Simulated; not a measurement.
```xyz
10
Lattice="0.0000 5.8241 5.8241 5.8241 0.0000 5.8241 5.8241 5.8241 0.0000" Properties=species:S:1:pos:R:3 pbc="T T T"
K      5.8241     5.8241     5.8241
Cs     8.7361     8.7361     8.7361
Cs     2.9120     2.9120     2.9120
Y      0.0000     0.0000     0.0000
Br     2.7517     5.8241     5.8241
Br     8.8964     5.8241     5.8241
Br     5.8241     2.7517     5.8241
Br     5.8241     8.8964     5.8241
Br     5.8241     5.8241     2.7517
Br     5.8241     5.8241     8.8964
```

The cell is a database entry relaxed within its symmetry; it need not be the phase found at ambient conditions.

Is this relaxed cell dynamically stable according to harmonic phonons (finite displacements on a 2×2×2 mesh, PBEsol density-functional theory (plane waves, PAW), k mesh 4×4×4)? If not, where is the strongest instability?

No. The softest mode is 31i cm⁻¹ at q = (0.000, 0.000, 0.000) in fractions of the reciprocal vectors of this cell, nearly tied with 30i cm⁻¹ at q = (0.000, -0.500, -0.500), and 8 of the 8 wave vectors of the mesh carry a mode beyond 15i cm⁻¹.

The program is an electronic-structure code.
